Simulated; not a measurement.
## Worked sum: formation energy of Mg3TeC (anti-perovskite, Pm-3m) from the elements

Subject: the formation energy of Mg3TeC (anti-perovskite, Pm-3m) from the elements. Reaction: C (graphite) + Te (P3₁21) + 3 Mg (hcp) → Mg3TeC (anti-perovskite). The sign is products less reactants. The value is per atom of the solid.

Mg3TeC (anti-perovskite, Pm-3m), 5 atoms in the cell; this is a cell from a database of computed structures that this text hasn't matched to a measured one. Conventional cell: a = b = c = 4.4309 Å, α = β = γ = 90.00°.

Setting: static, neutral cells (PAW) whose structures rest at the PBE+D3(BJ) level. The program runs with its default PAW set. Other levels take these structures. The lattices are those relaxed with PBE+D3(BJ), so at other levels the solids can be strained, which adds to the spread. Spin-orbit coupling is left out.

Total energies of the cells in eV, at zero smearing width. They compare only within one column; the weights balance every element.

```csv
cell,atoms,weight,r2SCAN+D4,RPBE
Mg3TeC (anti-perovskite),5,+4,-13027.79700,-13021.93741
C (graphite),4,−1,-1006.96431,-1008.87576
Te (P3₁21),3,−4/3,-20984.87285,-20966.31720
Mg (hcp),2,−6,-3852.86159,-3853.20354
```

r2SCAN+D4: 4 × (-13027.79700) − (-1006.96431) − 4/3 × (-20984.87285) − 6 × (-3852.86159) = -7.224 eV; dividing by 20 atoms gives -0.36 eV/atom.

RPBE: 4 × (-13021.93741) − (-1008.87576) − 4/3 × (-20966.31720) − 6 × (-3853.20354) = -4.563 eV; dividing by 20 atoms gives -0.23 eV/atom.

What follows from the r2SCAN+D4 value: A formula unit of Mg3TeC has 5 atoms, so it forms with -0.3612 × 5 = -1.806 eV, or -174.3 kJ/mol at 96.485 kJ/mol per eV.
